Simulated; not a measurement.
Functionals compared on Cl on the 1x1 (111) surface of ceria (cut with top plane O), one in a 2x2 cell, started at the site 'top Ce', in the program (plane waves, PAW). The structure was relaxed with PBE; the other rows are single points on it, each with its references at the same level. Cutoff 420 eV (500 eV for r2SCAN). The points keep PBE's geometry, so the relaxation of a polaron and the settling of charge on one site are left out. All four functionals used the same 3x3x1 mesh.

Host crystal: ceria, with a band gap (PBE, scalar-relativistic without spin-orbit coupling).

Model: 37-atom slab, 7.8 Å thick at the start under the adsorbate (thin: gaps and levels are the slab's own), 3x3x1 mesh, Fermi-Dirac 0.01 eV, dipole correction, 16 atoms held, the rest relaxed; start symmetry kept, larger cells not searched; spin-polarised, ending with about 1.0 μB a cell, a value that depends on the mesh; orders that need a larger cell were not tried, no spin-orbit, no U, no dispersion correction. The slab shows no gap over 0.04 eV on its mesh. It is one chosen start, not shown to be the lowest state of the adsorbate. These notes are the PBE run's. r2SCAN: The program's check for a lower electronic state was not made. HSE06: The program's check for a lower electronic state was not made. Adsorption energies are against ½ Cl2(g). A negative adsorption energy means that the adsorbate is more stable on the surface than in its reference.

```tsv
functional	adsorption energy (eV)
PBE	0.72
RPBE	(withheld)
r2SCAN	0.68
HSE06	1.02
```

**Question.** What belongs in the gaps?

**Answer.** 
- RPBE, adsorption energy (eV): 0.82

The program is an electronic-structure code.
